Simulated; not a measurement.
Adsorption energy and surface dipole of Cl on the 1x1 (101) (indexed on the two-atom tetragonal cell) surface of TiAl (cut with top plane Al + Ti), one in a 2x1 cell, started at the site 'hollow Al-Ti-Ti over Al at depth 2.4 Å', worked from the runs' numbers; total energies count from the potentials' own zero.

The numbers are results of RPBE, at the PBE geometry (plane waves to 420 eV, PAW), not measurements.

Model: 17-atom slab, 7.1 Å thick at the start under the adsorbate (thin: gaps and levels are the slab's own), 5x6x1 mesh, Fermi-Dirac 0.1 eV, dipole correction, single point; on the structure that PBE left under its start's symmetry; no spin, no spin-orbit, no U, no dispersion correction. At the end it is bonded to Al + 2 Ti. In PBE it is, or lies within 0.03 eV of, the lowest of the starts that converged; the order may differ at this level.

```tsv
quantity	value
slab with the adsorbate	-25442.765 eV
clean slab, same cell and mesh	-24356.667 eV
reference, ½ Cl2(g)	-1083.309 eV
area of the cell	27.99 Å²
change of the step from the bottom to the top vacuum level	0.125 eV
```

**Question.** What is the adsorption energy against this reference?

**Answer.** E(slab + adsorbate) − E(slab) − E(reference) = -2.79 eV, so in this state the adsorbate is more stable than in the reference, at a coverage of 3.57 a nm².

**Question.** What dipole does adsorption add to the slab along the outward normal (Helmholtz relation, ε₀ = 0.005526 e/(V·Å))?

**Answer.** p = −ε₀·A·ΔV = -0.019 e·Å = -0.09 D; its negative end points to the vacuum, which raises the vacuum level.
